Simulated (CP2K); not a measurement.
**Several settings converged on a (001) slab of MoS2 (cut from a parent of space group no. 194; 6 atoms in the cell)**

```
MoS2
1.0
    3.14420     0.00000     0.00000
   -1.57210     2.72296     0.00000
    0.00000     0.00000    23.27670
Mo S
2 4
Direct
  0.66667   0.33333   0.63145
  0.33333   0.66667   0.36855
  0.66667   0.33333   0.43638
  0.33333   0.66667   0.69927
  0.33333   0.66667   0.56362
  0.66667   0.33333   0.30073
```

Base method: PBE, GPW, DZVP-MOLOPT-PBE-GTH basis, GTH-PBE potentials (POTENTIAL_UZH) run with CP2K 2026.2.

Base settings: CUTOFF = 500 Ry; REL_CUTOFF = 50 Ry; SMEAR/METHOD = FERMI_DIRAC; ELECTRONIC_TEMPERATURE = 116.05 K; KPOINTS/SCHEME = MONKHORST-PACK 4 4 1; GAMMA_CENTERED = T; XC_FUNCTIONAL = PBE; Mo/BASIS_SET = DZVP-MOLOPT-PBE-GTH-q14; Mo/POTENTIAL = GTH-PBE-q14; S/BASIS_SET = DZVP-MOLOPT-PBE-GTH-q6.

Core times come from one kind of shared machine, to one figure; runs under 30 s give none.

**The vacuum**

The mesh stays at the base's, so the ladder's end is converged at best in this setting alone.

Only quantities that move along the ladder and can be compared are tabulated; forces are left out, as grid noise moves with the cell.

```tsv
vacuum between outermost atoms (Å)	free energy less the last step's (meV/atom)	core time / last (rough)
3.0	8.69	0.4
4.0	-0.46	0.3
5.0	-0.44	0.4
6.0	-0.02	0.3
7.0	0.01	0.4
8.0	0.00	0.5
10.0	0.00	0.4
12.0	0.00	0.5
14.0	0.00	0.6
17.0	0.00	0.5
20.0	0.01	0.4
25.0	0.00	0.6
30.0	0.00	1
```

Smallest vacuum between outermost atoms (Å) that holds the free energy within 0.5 meV/atom of the last step, with all finer ones: 4.0, at about 0.3 of the last step's time; the step before is off by 8.7 meV/atom.

**The k-point mesh**

Moved along: GAMMA_CENTERED.

Only quantities that move along the ladder and can be compared are tabulated.

| KPOINTS/SCHEME | free energy less the last step's (meV/atom) | largest difference of a force vector from the last step's (eV/Å) |
|---|---|---|
| MONKHORST-PACK 2 2 1 | 287.55 | 0.482 |
| MONKHORST-PACK 3 3 1 | 1.22 | 0.226 |
| MONKHORST-PACK 4 4 1 | -18.92 | 0.048 |
| MONKHORST-PACK 5 5 1 | 0.30 | 0.009 |
| MONKHORST-PACK 6 6 1 | 0.23 | 0.004 |
| MONKHORST-PACK 8 8 1 | 0.07 | 0.000 |
| MONKHORST-PACK 9 9 1 | 0.02 | 0.000 |
| MONKHORST-PACK 10 10 1 | -0.01 | 0.000 |
| MONKHORST-PACK 12 12 1 | 0.00 | 0.000 |
| MONKHORST-PACK 14 14 1 | 0.00 | 0.000 |
| MONKHORST-PACK 16 16 1 | 0.00 | 0.000 |
| MONKHORST-PACK 19 19 1 | 0.00 | 0.000 |
| MONKHORST-PACK 23 23 1 | 0.00 | 0.000 |

Coarsest KPOINTS/SCHEME that holds the free energy within 1 meV/atom of the last step, with all finer ones: MONKHORST-PACK 5 5 1; the step before is off by 19 meV/atom.

Coarsest KPOINTS/SCHEME that holds the forces within 0.01 eV/Å of the last step, with all finer ones: MONKHORST-PACK 5 5 1; the step before is off by 0.048 eV/Å.

On the base run: the starting cell has typed, rounded lattice constants, without a prior relaxation at this level. The slab is cut from that crystal, and its faces are unrelaxed. Its lattice was rescaled by up to half a per cent. Spin polarisation is off. Values carry the incompleteness of an atom-centred basis.

Left out of this page: 1 run of the series outside the window shown, repeating another row's setting, or not comparable.
